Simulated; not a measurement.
Start from Mg2Ge in the anti-fluorite structure (space group Fm-3m, No. 225; a = 6.4212 Å).

It is then changed as follows: a hydrostatic pressure of 3 GPa.

Levels (PAW): PBE (420 eV, no spin-orbit coupling); PBE+SOC (420 eV, with spin-orbit coupling).

The geometry is relaxed with PBE.

- PBE valence-band top at Γ = 0.00, 0.00, 0.00 eV
- PBE band gap = 0.12 eV
- PBE pressure = 3.00 GPa

Task: What does PBE+SOC give at this geometry for the valence-band top at Γ, band gap and pressure?

Result: The valence-band top at Γ (three highest Kramers pairs, from the VBM) changes from 0.00, 0.00, 0.00 eV to 0.00, 0.00, -0.20 eV; the band gap falls by 0.064 eV, from 0.12 eV to 0.05 eV; the pressure hardly moves (3.00 GPa against 2.99 GPa). The threefold valence maximum splits by Δso ≈ 0.20 eV.

Single points use the geometry relaxed with PBE. The spin-orbit shifts are approximate. Load acts through the strain it causes; cell and atoms are relaxed under it. Stability against distortions was not tested. The zero or small gap of Mg2Ge can change with the level of theory.
